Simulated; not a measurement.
SnSe2 on SnSe2 (SnSe2 octahedral (1T); facing Se atop Se, which symmetry holds and which is mostly a maximum against sliding), space group P-6m2.

```xyz
6
Lattice="3.8239 0.0000 0.0000 -1.9119 3.3116 0.0000 0.0000 0.0000 27.4600" Properties=species:S:1:pos:R:3 pbc="T T T"
Se     1.9119     1.1039     8.1982
Sn     0.0000     0.0000     9.8075
Se     0.0000     2.2077    11.4170
Se     0.0000     2.2077    16.0430
Sn     0.0000     0.0000    17.6526
Se     1.9119     1.1039    19.2618
```

All values below come from PBE (plane waves to 420 eV, PAW). The atoms were relaxed in a fixed cell without a dispersion term, so the layers stand too far apart and their levels split too little. Scalar-relativistic, without spin–orbit coupling. Its k-point mesh 9×9×1, Fermi–Dirac width 0.01 eV. A dipole correction is on.

List the levels next to the gap at Γ of this cell's own (folded) zone, from the top of the valence band (the table ends after a fixed count of bands, which can cut a degenerate set).


```
band  E − E_v (eV)
----  ------------
v4          -0.077
v3          -0.077
v2          -0.071
v1          -0.071
c1           1.455
c2           1.714
c3           3.106
c4           3.141
```
